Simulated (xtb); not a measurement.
xtb 6.7.1, GFN2-xTB: Hf(SH)(amdMe)3, 48 atoms. The geometry is a generated start, not checked to be a minimum at this level.

* **method**: GFN2-xTB
* **--acc**: 1 (default)
* **--etemp (K)**: 300 (default)
* **detailed input (--input)**: none: ANC optimiser, Lindh (1995) Hessian, microcycle=20, maxdispl=1.0, hlow=0.01 (default)
* **basis functions**: 120
* **valence electrons**: 116

Charge 0 and multiplicity 1 are set for this test and not shown to be the ground state.

The structure is relaxed from this start with --opt LEVEL for the levels crude, sloppy, loose, lax, normal, tight, vtight, extreme, once each. Up to the end of the extreme run atoms move by at most 1.0 Å along an axis.

Problem. Choose the cheapest level whose final energy lies within 5 meV of that of extreme.

Solution. tight: 97 cycles against 181, ending 1.4 meV above.

```
level    cycles  energy above the extreme run (meV)  gradient norm (eV/Å)
-------  ------  ----------------------------------  --------------------
crude         1                                  50                  0.17
sloppy        1                                  50                  0.17
loose         1                                  50                  0.17
lax           6                                  47                 0.084
normal       17                                  42                 0.035
tight        97                                 1.4                 0.010
vtight      178                          under 0.01                0.0041
extreme     181                                   —                0.0021
```
